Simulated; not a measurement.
cubic SrHfO3 (0 0 1) on germanium (0 0 1) (film strained to the substrate, started from cuts of the bulks and a machine-learned relaxation; metallic at this level, with no gap by band count)

A periodic stack without vacuum, cubic SrHfO3 (0 0 1) on germanium (0 0 1) (film strained to the substrate, started from cuts of the bulks and a machine-learned relaxation; metallic at this level, with no gap by band count): substrate slab Ge12, film Hf3O8Sr2, surface cells [[1, 0], [1, 1]] and [[0, 1], [-1, 0]], film strained by -1.9 and -1.9 %, outermost planes Ge/Ge and HfO2/HfO2 as cut, which need not be the usual terminations and can put a slab off its formula.

The start was prepared with a machine-learned potential, and the result is one local minimum, with the in-plane cell held and forces under 0.04 eV/Å; the film can end far from its bulk form.

All values below come from PBE (plane waves to 420 eV, PAW). No spin–orbit coupling; PBE gaps are too small against experiment. Its k-point mesh 6×6×1, Fermi–Dirac width 0.05 eV.

```
Item                                                                                                      Result
--------------------------------------------------------------------------------  ------------------------------
interface area                                                                                           16.6 Å²
period                                                                                                   29.46 Å
gaps between the outermost planes at the two interfaces                                          2.95 and 1.92 Å
Ge–Hf contacts across the interfaces within 1.22 times the sum of covalent radii                  3, mean 3.14 Å
Ge–O contacts across the interfaces within 1.22 times the sum of covalent radii                   1, mean 1.99 Å
spin-polarised check at this geometry                                             only 0.21 μB per cell is left, energy within about 0.01 eV
slope of the mean potential energy in the substrate                                               +1.1 MV/cm × e
```

```xyz
25
Lattice="4.0719 -0.0014 0.0901 -0.0015 4.0708 0.1308 -0.7031 -0.7469 29.4476" Properties=species:S:1:pos:R:3 pbc="T T T"
Ge     0.7189     0.8522     2.5323
Ge     2.7821     0.0227     1.3730
Ge     2.6828     2.6719     5.5666
Ge     0.6796     2.8353     4.0779
Ge     0.5807     0.5520     8.3386
Ge     2.6496     0.5947     6.9336
Ge     2.5485     2.4857    11.3305
Ge     0.5455     2.5420     9.8349
Ge     0.4473     0.3564    14.0940
Ge     2.5161     0.4037    12.6957
Ge     2.4149     2.2564    17.0957
Ge     0.4114     2.3449    15.6181
Hf     2.3334     2.0708    20.0440
O      0.2927     2.0646    20.2180
O      2.3285     0.0280    20.2295
Sr     0.2564    -0.0259    21.7744
Hf     2.2388     1.9375    24.2116
O      0.1984     1.9423    24.3734
O      2.2336    -0.1055    24.4149
O      2.2855     2.0036    22.2015
Sr     0.1592    -0.1547    26.0693
Hf     2.1431     1.8663    28.4275
O      0.1109     2.0189    28.2525
O      2.1301    -0.1287    28.9227
O      2.1884     1.8471    26.4534
```
